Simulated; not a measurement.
Consider CsSnI3 in the cubic perovskite structure (space group Pm-3m, No. 221).

```xyz
5
Lattice="6.2244 0.0000 0.0000 0.0000 6.2244 0.0000 0.0000 0.0000 6.2244" Properties=species:S:1:pos:R:3 pbc="T T T"
Cs     0.0000     0.0000     0.0000
Sn     3.1122     3.1122     3.1122
I      0.0000     3.1122     3.1122
I      3.1122     3.1122     0.0000
I      3.1122     0.0000     3.1122
```

Levels (PAW): r2SCAN (500 eV, without spin-orbit coupling); HSE06 (420 eV, no spin-orbit coupling).

The geometry is relaxed with r2SCAN.

| Quantity | Value |
|---|---|
| r2SCAN band gap | 0.46 eV |

With HSE06 at the same geometry, the band gap increases by 0.225 eV, from 0.46 eV to 0.69 eV.

Single points use the geometry relaxed with r2SCAN. The hybrid gap comes from the SCF mesh plus the semilocal run's edge points and a few special points and is an upper bound. Spin-orbit coupling, missing from the scalar runs, can matter with I. Stability against distortions was not tested. Many cubic perovskites are stable only at high temperature; tilts and polar distortions were not tested.
